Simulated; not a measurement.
Subject: the strain energy of Pt, cell A over cell B. The value is E(A) − E(B), in meV per atom.

A: Pt (fcc, Fm-3m), 32 atoms in the cell, strained: lattice held at the given values, k-point mesh 5×5×5 on the run's own vectors.
```
CELL_PARAMETERS angstrom
      7.92500     0.00000     0.00000
      0.00000     7.92500     0.00000
      0.00000     0.00000     7.92500
ATOMIC_POSITIONS crystal
  Pt 0.00000 0.00000 0.00000
  Pt 0.00000 0.25000 0.25000
  Pt 0.25000 0.00000 0.25000
  Pt 0.25000 0.25000 0.00000
  Pt 0.00000 0.00000 0.50000
  Pt 0.00000 0.25000 0.75000
  Pt 0.25000 0.00000 0.75000
  Pt 0.25000 0.25000 0.50000
  Pt 0.00000 0.50000 0.00000
  Pt 0.00000 0.75000 0.25000
  Pt 0.25000 0.50000 0.25000
  Pt 0.25000 0.75000 0.00000
  Pt 0.00000 0.50000 0.50000
  Pt 0.00000 0.75000 0.75000
  Pt 0.25000 0.50000 0.75000
  Pt 0.25000 0.75000 0.50000
  Pt 0.50000 0.00000 0.00000
  Pt 0.50000 0.25000 0.25000
  Pt 0.75000 0.00000 0.25000
  Pt 0.75000 0.25000 0.00000
  Pt 0.50000 0.00000 0.50000
  Pt 0.50000 0.25000 0.75000
  Pt 0.75000 0.00000 0.75000
  Pt 0.75000 0.25000 0.50000
  Pt 0.50000 0.50000 0.00000
  Pt 0.50000 0.75000 0.25000
  Pt 0.75000 0.50000 0.25000
  Pt 0.75000 0.75000 0.00000
  Pt 0.50000 0.50000 0.50000
  Pt 0.50000 0.75000 0.75000
  Pt 0.75000 0.50000 0.75000
  Pt 0.75000 0.75000 0.50000
```

B: Pt (fcc, Fm-3m), 1 atom in the cell, k-point mesh 26×26×26 on the run's own vectors.
```
Pt
1.0
    0.00000     1.98598     1.98598
    1.98598     0.00000     1.98598
    1.98598     1.98598     0.00000
Pt
1
Direct
  0.00000   0.00000   0.00000
```

Plane-wave PAW calculations with the program, its PAW set soft_1, cutoff 420 eV, 500 eV for r2SCAN. The structures are at rest with PBE, within the held lattices; other levels are single points on them. Neutral cells; Fermi-Dirac smearing of at most 0.10 eV in the solids, energies taken to zero width. The lattices are those relaxed with PBE or held as stated, so at other levels the solids can be strained, which adds to the spread. Larger cells are relaxed from a start prepared with the learned potential CHGNet, on a coarser mesh till forces fall under 0.03 eV/Å, which some starts already meet. A dispersion term (D3(BJ), or D4 for r2SCAN) was computed beside these levels and is taken off wherever the name lacks it. Nuclei at rest; no vibrational terms. The structures are the rest points that the relaxations reached, not proven lowest. Spin-orbit coupling is left out.

Levels: PBE, PBE+D3(BJ), LDA, RPBE, r2SCAN, r2SCAN+D4.

Say for each level which of the two is the more stable.

too close to call: PBE (0), RPBE (2); Pt (fcc, Fm-3m) (A): PBE+D3(BJ) (-6), LDA (-11), r2SCAN (-5), r2SCAN+D4 (-6) (values in meV/atom; within 4 meV/atom of zero counts as too close to call). The levels shown span 13 meV/atom, from LDA (-11) to RPBE (2).
